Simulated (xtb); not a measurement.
xtb 6.7.1, GFN2-xTB: Ni(F)(NMe2)(tmeda) (C[N](C)[Ni]1([F])<-[N](C)(C)CC[N]->1(C)C), charge 0, multiplicity 3, 35 atoms. The geometry is a generated start, not checked to be a minimum at this level.

```json
{
  "run_flags": "--grad",
  "method": "GFN2-xTB",
  "--acc": "1 (default)",
  "--etemp (K)": "300 (default)",
  "basis_functions": "80",
  "valence_electrons": "86"
}
```

Charge 0 and multiplicity 3 are set for this test and not shown to be the ground state. GFN-xTB has no spin term: --uhf 2 sets the occupations alone.

One run each on 1 thread. Values of broydamp tried: 0.02, 0.05, 0.1, 0.2, 0.4 (default), 0.6, 0.8, 1.

Task: Which value of broydamp needs the fewest SCC iterations, and what happens away from it?

Result: Fewest SCC iterations, within one of each other: 0.2 with 16, 0.4 (default) with 15, 0.6 with 16, 0.8 with 16, 1 with 16. The count rises to 27 at 0.02. All converge to one solution.

```tsv
broydamp	SCC iterations	end
0.02	27	same solution
0.05	22	same solution
0.1	20	same solution
0.2	16	same solution
0.4 (default)	15	same solution
0.6	16	same solution
0.8	16	same solution
1	16	same solution
```
